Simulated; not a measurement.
Band offset of BaS/NaI (001) on BaS by the potential line-up, from a (001) superlattice of 6 layers of BaS and 6 of NaI (both in the rock salt type), in-plane lattice that of BaS; the cell holds Ba6S6Na6I6. Offsets are the edge of NaI less that of BaS.

Levels used, each named beside its values: PBE (plane waves to 420 eV, PAW); HSE06 (plane waves to 420 eV, PAW). Geometries and values that name no level are of the first. Values not marked SOC have no spin–orbit coupling; PBE gaps are too small against experiment. Its k-point mesh 5×5×1, Fermi–Dirac width 0.01 eV. HSE06 ran on a mesh of its own (5×5×3); its edges and gaps are taken over the mesh and over extra points off it, mostly where PBE has its edges.

| quantity (eV) | BaS | NaI |
|---|---|---|
| valence edge over the bulk's mean potential (HSE06) | 1.219 | -1.915 |
| conduction edge over the same (HSE06) | 4.360 | 2.731 |

In the superlattice the mean electrostatic potential energy in NaI lies +2.921 eV against that in BaS (PBE).

Q: Work out the offsets and the type of alignment.

A: Valence: -1.915 − (1.219) + (+2.921) = -0.21 eV. Conduction: 2.731 − (4.360) + (+2.921) = +1.29 eV. Without spin–orbit coupling the junction is type I (straddling). The valence offset is small, though, and iodine's strong spin–orbit coupling raises the valence edge of NaI by a comparable amount, so the type isn't settled at this level.
